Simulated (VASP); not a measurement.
**CaO: energy against volume**

CaO (rock salt, Fm-3m, 14.165 Å³/atom and stress up to 0.09 GPa in the relaxed cell, cube axes along x, y and z) under an equal strain ε along all three axes. PBE in VASP (plane waves, PAW), 600 eV, 12×12×12 Γ-centred mesh, Gaussian smearing 0.05 eV; ions are relaxed, or left where forces stay under 0.02 eV/Å, within the symmetry of each cell.

Here V stands for volume and E for E less E0.

| volume (Å³/atom) | E less E0 (meV/atom) | pressure (GPa) |
|---|---|---|
| 12.928 | ? | ? |
| 13.332 | 18.74 | 7.19 |
| 13.537 | 10.52 | 5.18 |
| 13.744 | 4.72 | 3.30 |
| 13.953 | 1.25 | 1.55 |
| 14.165 | 0.00 | -0.09 |
| 14.378 | 0.84 | -1.61 |
| 14.594 | 3.68 | -3.03 |
| 14.812 | 8.43 | -4.36 |
| 15.032 | 14.96 | -5.59 |

**Question.** Fit E against V with the third-order Birch-Murnaghan form, a cubic in V^(-2/3), and predict the withheld value at V = 12.928.

**Answer.** With u = V^(-2/3) - 0.171, the rows have u = 0.006857, 0.005056, 0.003284, 0.001539, -0.000186, -0.001878, -0.003551, -0.005198, -0.006819. Least squares gives E = 0.030 + 243.31·u + 359680·u² + 418565·u³. Residuals (row less fit): -0.005, 0.011, -0.003, -0.008, 0.003, 0.001, -0.003, 0.005, -0.003; standard error 0.007 (degrees of freedom: 5). Its minimum lies at u = -0.000338, so V0 = (0.170662)^(-3/2) = 14.18. There d²E/du² = 718500 and d³E/du³ = 2511000, so B0 = (4/9) × 14.18^(-7/3) × 718500 × 0.160218 = 105 GPa (the last factor turns the table's units into GPa). At the withheld row, u = 0.010543, so E = 0.030 + 243.31 × 0.010543 + 359680 × 0.010543² + 418565 × 0.010543³ = 43.066 meV/atom. The calculation gives 43.05 meV/atom, 0.016 meV/atom below the prediction (0.0 % of the range of E in the table). The row lies outside the fitted rows, so this is an extrapolation. From the scatter of the fitted rows alone, a prediction at this place has a standard error of 0.035 meV/atom, so the miss is 0.5 times that.

Other structures, which can take over under pressure, weren't tried. The same form fitted to the pressure column gives B0' = 4.4. Rows are the converged runs of the series near zero and its far end; series whose fitted rows scatter by over a few per cent of the range, as at a crossing or softening among them, aren't shown in this form.
